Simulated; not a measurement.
Consider a 16-atom cell of (Pb,Sn)Se started in the rock salt structure, site fractions Pb 0.500, Sn 0.500, short-range order -0.17 in the first shell of the mixed sites (0 is random, a negative value favours unlike neighbours), space group Imma at the end, an ordered arrangement that its symmetry holds. Its start:

```xyz
16
Lattice="0.0000 6.1350 6.1350 6.1349 0.0002 6.1348 6.1349 6.1348 0.0002" Properties=species:S:1:pos:R:3 pbc="T T T"
Pb     0.0000     0.0000     0.0000
Pb     3.0674     3.0674     0.0001
Sn     3.0674     0.0001     3.0674
Sn     6.1349     3.0675     3.0675
Sn     0.0000     3.0675     3.0675
Pb     3.0674     6.1349     3.0676
Sn     3.0674     3.0676     6.1349
Pb     6.1349     6.1350     6.1350
Se     3.0674     3.0584     3.0766
Se     6.1438     6.1349     3.0676
Se     6.1259     3.0676     6.1349
Se     9.2023     6.1442     6.1258
Se     3.0674     6.1258     6.1442
Se     6.1438     9.2024     6.1351
Se     6.1259     6.1351     9.2024
Se     9.2023     9.2116     9.1934
```

The mixing enthalpy is taken against the end members in the rock salt type (which need not be the stable form of SnSe), relaxed in the same cell and mesh, with SnSe held in the symmetric form, which may not be a minimum.

These are PBE (plane waves to 420 eV, PAW) values and carry that method's errors. No spin–orbit coupling; with elements this heavy it can move edges by tenths of an eV. Its k-point mesh 4×4×4, Fermi–Dirac width 0.01 eV.

| end member | weight | volume per atom (Å³) |
|---|---|---|
| PbSe | 0.500 | 30.12 |
| SnSe | 0.500 | 27.82 |

Q: Predict the alloy's volume, bond lengths, mixing enthalpy and gap.

A: 
| Quantity | Result |
|---|---|
| volume per atom | 28.92 Å³ |
| Pb–Se bonds | 3.086 Å on average, from 3.070 to 3.104 (24) |
| Se–Sn bonds | 3.053 Å on average, from 3.036 to 3.070 (24) |
| mixing enthalpy per site of the mixed sublattice | 11 meV |
| departure of the mean lattice parameter from Vegard's line | under 0.15 %, inside the noise of the relaxations |
| PBE gap over the mesh and listed points off it | closed or nearly so |
